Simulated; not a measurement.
Structure of amorphous Hf21O42H4 on hcp Ru (0001) (periodic cell): Atoms 1 to 48 are the crystal's; the lateral cell is the crystal's, and c was relaxed. No test for moments was run.

```
Hf21Ru48H4O42
1.0
    8.16420     0.00000     0.00000
    0.00000     9.42721     0.00000
    0.00000     0.00000    19.74187
Ru Hf O H
48 21 42 4
Direct
  0.18984   0.05150   0.01105
  0.01947   0.30249   0.01450
  0.19494   0.55908   0.01731
  0.01546   0.80683   0.01747
  0.51959   0.04775   0.02027
  0.35252   0.30481   0.01917
  0.51704   0.56082   0.02522
  0.35360   0.80728   0.02362
  0.84751   0.05088   0.01631
  0.68053   0.30332   0.01548
  0.84173   0.56110   0.01659
  0.68053   0.80812   0.02298
  0.01637   0.13627   0.12122
  0.18331   0.38788   0.12136
  0.01532   0.63773   0.12228
  0.18058   0.88492   0.12586
  0.34966   0.13665   0.12389
  0.51706   0.38791   0.12427
  0.35118   0.63890   0.12855
  0.51633   0.88695   0.12993
  0.68356   0.13824   0.12347
  0.84727   0.38846   0.11949
  0.68327   0.63771   0.12856
  0.85000   0.88484   0.12583
  0.18173   0.05456   0.22987
  0.01093   0.30560   0.22602
  0.18202   0.55579   0.23155
  0.01475   0.80460   0.23568
  0.51616   0.05498   0.23479
  0.35049   0.30357   0.23194
  0.51542   0.55477   0.23750
  0.34751   0.80618   0.23747
  0.84804   0.05389   0.23127
  0.68115   0.30548   0.23385
  0.84965   0.55439   0.23366
  0.68203   0.80465   0.23778
  0.01348   0.14431   0.33204
  0.17289   0.37876   0.33112
  0.02292   0.62893   0.33893
  0.17836   0.89738   0.34057
  0.34458   0.13783   0.33727
  0.51017   0.38730   0.34455
  0.34056   0.63553   0.34004
  0.50952   0.88852   0.34345
  0.68432   0.13903   0.33924
  0.85334   0.38425   0.33574
  0.68772   0.63297   0.34087
  0.84857   0.89032   0.34148
  0.34231   0.99250   0.52713
  0.05511   0.74461   0.49368
  0.28668   0.77803   0.88210
  0.02860   0.50037   0.89027
  0.76681   0.77373   0.86455
  0.73262   0.78815   0.65523
  0.37203   0.61458   0.61796
  0.32212   0.92155   0.72594
  0.23240   0.39024   0.46850
  0.67385   0.38895   0.71139
  0.33877   0.24454   0.64283
  0.69767   0.12280   0.59200
  0.52159   0.47811   0.88250
  0.82054   0.16649   0.87027
  0.99853   0.45197   0.61498
  0.65854   0.77787   0.49124
  0.70271   0.42465   0.49985
  0.98521   0.09915   0.71986
  0.96208   0.09052   0.46953
  0.03718   0.67676   0.75035
  0.23176   0.15534   0.85361
  0.97353   0.46675   0.51419
  0.26746   0.56269   0.90557
  0.25597   0.42836   0.57344
  0.01148   0.05721   0.82242
  0.76056   0.35039   0.60296
  0.13985   0.60743   0.66117
  0.78769   0.99291   0.67702
  0.36328   0.96974   0.83482
  0.57630   0.60742   0.55642
  0.15690   0.92725   0.45860
  0.47486   0.41388   0.45647
  0.85766   0.88349   0.45127
  0.08397   0.89360   0.71177
  0.44567   0.44232   0.67531
  0.36868   0.31938   0.85472
  0.27456   0.73217   0.77902
  0.18066   0.60552   0.43353
  0.67920   0.98490   0.85570
  0.80161   0.76776   0.76318
  0.48743   0.77188   0.67736
  0.06985   0.26904   0.65897
  0.79344   0.57049   0.90700
  0.24968   0.14083   0.74440
  0.03309   0.48599   0.79162
  0.48768   0.90598   0.45087
  0.67257   0.31062   0.90832
  0.25821   0.76783   0.55415
  0.02711   0.73880   0.86249
  0.56493   0.19339   0.68059
  0.18462   0.18356   0.49462
  0.52854   0.71355   0.87454
  0.03156   0.28239   0.89948
  0.81437   0.23656   0.76807
  0.92981   0.05961   0.56642
  0.61942   0.48986   0.79308
  0.75358   0.21266   0.48583
  0.60114   0.91860   0.57160
  0.46576   0.18354   0.55488
  0.30009   0.02022   0.63017
  0.74978   0.60335   0.44279
  0.86920   0.74585   0.56705
  0.82841   0.56574   0.67806
  0.34759   0.13196   0.96127
  0.01377   0.98801   0.95995
  0.51049   0.20110   0.38952
  0.55602   0.98758   0.85145
```

All values below come from PBE, scalar-relativistic without spin-orbit coupling (plane waves to 420 eV, PAW).

The film was packed at random, melted and quenched on the CHGNet potential while the crystal's atoms were held, annealed with the faces free, and all was then relaxed with DFT. O atoms were pushed apart under 1.9 Å during the dynamics, to hinder bonds among them. The hot cell started wider than the set density and was brought back towards it in steps. It is the lowest in DFT energy of 8 quenches. It is a model cell: composition and starting density were chosen by hand. No dispersion term was used.

Bonds are counted up to Ru-Ru 3.21 Å, Ru-Hf 3.28 Å, Ru-O 2.33 Å, Ru-H 1.95 Å, Hf-Hf 3.34 Å, Hf-O 2.58 Å, Hf-H 2.27 Å, O-O 1.58 Å, O-H 1.16 Å, H-H 0.90 Å. Two cations that share two anions don't count as bonded, nor two that share one unless they lie closer than Ru-Ru 3.12 Å, Ru-Hf 3.19 Å, Hf-Hf 3.25 Å.

Q: Which bonds join crystal and film, and how many per nm² of interface (two interfaces a cell)?

A: Ru-Hf: 10 (6.5 per nm²), Ru-O: 10 (6.5 per nm²), Ru-H: 5 (3.2 per nm²).

Q: Give the coordination and bond lengths of the film's atoms.

A: 
The mean coordination of Hf by anions is 5.81 (8 with 5, 9 with 6, 4 with 7); 10 close contacts or bonds to cations besides and the mean coordination of O comes out as 3.17 (4 with 2, 27 with 3, 11 with 4). The mean coordination of H is 1.50 (2 with 1, 2 with 2), the mean Hf-O bond is 2.134 Å (spread 0.108 Å, 122 counted) and the bond angle at Hf comes out as mean 102.5°, spread 29.8°. The bond angle at O comes out as mean 113.0°, spread 17.0°.
